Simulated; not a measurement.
H on the 1x1 (0001) surface of hcp Ru, one in a 2x2 cell: adsorption energies (eV for each) against ½ H2(g) (plane waves, PAW). Structures relaxed with PBE; the other functionals are single points on them, with slab and gas at the same level. No dispersion, zero-point or thermal terms. Rows are starts at which the adsorbate stayed; left out, since it moved away, changed or didn't bind there, or the run didn't converge: bridge Ru-Ru (span 2.7 Å).

Model: 17-atom slab, 6.3 Å thick at the start under the adsorbate (thin: gaps and levels are the slab's own), 6x6x1 mesh, Fermi-Dirac 0.1 eV, dipole correction, 8 atoms held, the rest relaxed; each run with such symmetry as its start has; no spin, no spin-orbit, no U, no dispersion correction.

```csv
site,PBE,RPBE,r2SCAN
top Ru,-0.13,-0.02,-0.19
hollow Ru-Ru-Ru,-0.64,-0.48,-0.70
hollow Ru-Ru-Ru over Ru at depth 2.1 Å,-0.61,-0.45,-0.66
```

RPBE moves the energies by 0.15 eV on average against PBE and puts 'hollow Ru-Ru-Ru' lowest, as PBE does. r2SCAN moves the energies by -0.06 eV on average against PBE and puts 'hollow Ru-Ru-Ru' lowest, as PBE does.

The program is a quantum-chemistry and plane-wave code.
